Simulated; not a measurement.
We look at the energy of the reaction as written. Reaction: 1/2 cell B → cell A. Negative: the products are lower in energy.

Cell A: a sheet of composition Si, 1 atom, square cell of 2.40 Å (5.8 Å²), symmetry P4/mmm, 0.0 Å thick under 16 Å of vacuum, in-plane vectors relaxed; planes from bottom to top: Si; a model cell; spin state with PBE: run without spin, k-point mesh 14×14×1.
```yaml
crystal:
  lattice:
    - [2.40364, 0.00000, 0.00000]
    - [0.00000, 2.40364, 0.00000]
    - [0.00000, 0.00000, 16.00000]
  atoms:
    - { symbol: Si, position: [0.00000, 0.00000, 0.50000] }
```

Cell B: a sheet of composition Si2 laid out as a (111) plane of Si (diamond, Fd-3m), 2 atoms, hexagonal cell of 3.87 Å (13.0 Å²), symmetry P-3m1, 0.4 Å thick under 16 Å of vacuum, in-plane vectors held at the crystal's; planes from bottom to top: Si2; all atoms within 0.5 Å of the crystal's sites, so no reconstruction, which faces of such crystals often take at lower energy; a model cell; spin state with PBE: run without spin, k-point mesh 9×9×1.
```
CELL_PARAMETERS angstrom
      3.86787     0.00000     0.00000
     -1.93393     3.34967     0.00000
      0.00000     0.00000    16.44975
ATOMIC_POSITIONS crystal
  Si 0.33333 0.66667 0.51367
  Si 0.66667 0.33333 0.48633
```

All numbers come from an electronic-structure code, plane waves with PAW, the program's default PAW set, cutoff 420 eV, 500 eV for r2SCAN. The structures are at rest with PBE, within the held lattices; other levels are single points on them. Neutral cells; Fermi-Dirac smearing of at most 0.05 eV in the solids, energies taken to zero width. The lattices are those relaxed with PBE or held as stated, so at other levels the solids can be strained, which adds to the spread. A dispersion term (D3(BJ), or D4 for r2SCAN) was computed beside these levels and is taken off wherever the name lacks it. No zero-point or thermal terms. The cells' k-point meshes differ in density, so the last digit is unsettled. Cell A has symmetry P4/mmm and got no random move, so less symmetric positions, which may lie lower, weren't tried. Cell B has symmetry P-3m1 and got no random move, so less symmetric positions, which may lie lower, weren't tried.

Q: What value does PBE give?

A: 0.26 eV, for 1/2 cell B → cell A.

Q: What do the other levels give, and how wide is the spread?

A: 
| Functional | value (eV) | less PBE |
|---|---|---|
| r2SCAN | 0.34 | 0.08 |

The two levels differ by 0.08 eV and agree on the sign: per atom, cell B is lower in energy.
